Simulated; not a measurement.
Cell and atoms of amorphous hafnia (Hf27O54):

```xyz
81
Lattice="10.4352 0.0000 0.0000 0.0000 10.4352 0.0000 0.0000 0.0000 10.4352" Properties=species:S:1:pos:R:3 pbc="T T T"
Hf     9.1388     6.9883     5.4057
Hf     7.7594     3.8928     4.0329
Hf     7.8993     9.3398     0.3525
Hf     5.1033     7.8890     5.7769
Hf     7.4508     2.5290     8.9569
Hf     1.1763     3.6825     3.3578
Hf     0.5274     9.6319     6.3614
Hf     4.5706     4.8654     8.0815
Hf     5.8278     2.0845     6.0740
Hf     9.1667     2.2093     1.6318
Hf     4.1279     4.6384     4.2101
Hf     1.5949     0.2382     1.5207
Hf     4.3853     9.0236     1.3640
Hf     5.9808     4.8371     0.6945
Hf     6.4519     7.2133     2.9833
Hf     3.2970     0.3976     4.4485
Hf     6.9468     0.6708     3.4135
Hf    10.4262     0.8211     9.1194
Hf     1.9462     3.5490     9.6751
Hf     1.1695     8.0616     9.9839
Hf     7.8116     9.7929     7.4815
Hf     3.0144     5.8936     1.2983
Hf    10.1746     4.3692     7.1504
Hf     1.4664     7.6326     3.5354
Hf     9.4265     6.2072     1.5952
Hf     2.3674     2.6581     6.4798
Hf     8.2016     6.1851     8.9948
O      3.9553     1.3732     6.2710
O      1.0184     4.9466     8.5736
O      2.6510     9.3749     0.3038
O      4.8846     6.5091     4.2387
O      8.1345     5.1727     0.3611
O      3.2251     7.6908     2.4499
O      3.4995     0.2319     2.3503
O      9.6343     0.5168     7.2579
O      6.3434     2.9797     0.0226
O      1.5616     1.6032    10.3276
O      9.0050     8.9581     6.0129
O      7.1774     5.3054     2.6843
O      8.3078     0.3810     9.3994
O      9.5720     4.0248     2.6855
O      0.0354     9.8361     0.3406
O      0.5315     1.8254     2.4777
O      4.6369     6.6909     7.1992
O      0.7982     7.7752     5.5096
O      7.6752     1.7472     4.9600
O      5.3024     6.9615     1.2527
O      0.9928     9.3494     8.2977
O      8.1019     7.7562     1.7192
O      8.5240     4.0910     8.2386
O      9.3579     2.4363    10.1385
O      4.4983     4.5856     2.1889
O      2.8395     2.7548     4.0715
O      7.7596     8.2668     8.8909
O      5.9385     9.2090     3.0149
O      3.2951     3.1043     8.2861
O      0.9577     7.0399     1.5453
O      0.7893     3.7067     5.4596
O      2.2323     5.4667     3.5456
O      5.9735     3.5028     7.5741
O      1.2283     9.5943     3.2594
O      6.8492     1.1821     7.5600
O      0.7709     2.4987     7.9538
O      1.5907     0.7498     5.6363
O      6.2096     9.4022     6.4024
O      7.3378     2.4911     2.5230
O      8.3681     0.2872     1.8926
O      7.1992     7.2999     4.9106
O      5.9103     3.7974     4.8168
O      2.6838     6.8653     9.9929
O      3.5538     4.3631     6.1700
O      6.2128     5.6577     9.2034
O      9.4437     6.3658     7.3456
O      8.8387     4.8475     5.4055
O      9.7716     7.0115    10.1069
O      3.5233     8.9883     5.1265
O      6.0014     9.6795     0.3384
O      5.2168     1.1484     4.1786
O      3.9310     4.6704    10.1228
O      1.6498     4.2689     1.2391
O      9.9186     6.7560     3.5468
```

Computed with PBE, scalar-relativistic without spin-orbit coupling (plane waves to 420 eV, PAW).

The cell was made by melting and quenching with the CHGNet potential and then relaxed with DFT. O atoms were pushed apart under 1.9 Å during the dynamics, to hinder bonds among them. The hot cell started wider than the set density and was brought back towards it in steps. It is the lowest in DFT energy of 4 quenches. It is a model cell: composition and starting density were chosen by hand, and all elements were melted together. No dispersion term was used. Its density started from a set value of 8.29 and ended at 8.31 g/cm³. The quench (nominally 240 K/ps over its main leg) was far faster than any real one, so the model tends to hold more defects than a real film. One small periodic cell is one sample of the glass; other quenches scatter about these values. The volume was free in the relaxation, at fixed shape. Stress components on the final sampling reach 2.1 GPa.

Neighbours within Hf-Hf 3.34 Å, Hf-O 2.76 Å, O-O 1.58 Å count as bonded. Two cations that share two anions don't count as bonded, nor two that share one unless they lie closer than Hf-Hf 3.25 Å.

Problem. Give the coordination numbers, mean bond lengths and angles.

Solution. 
- Mean coordination of Hf by anions: 6.11 (4 with 5, 17 with 6, 5 with 7, 1 with 8)
- Mean coordination of O: 3.06 (7 with 2, 37 with 3, 10 with 4)
- Mean Hf-O bond: 2.137 Å (spread 0.133 Å, 165 counted)
- Bond angle at Hf: mean 103.0°, spread 29.1°
- Bond angle at O: mean 113.5°, spread 16.9°

Problem. List the pairs of like atoms that count as bonded by the rules above.

Solution. There are none by these rules.
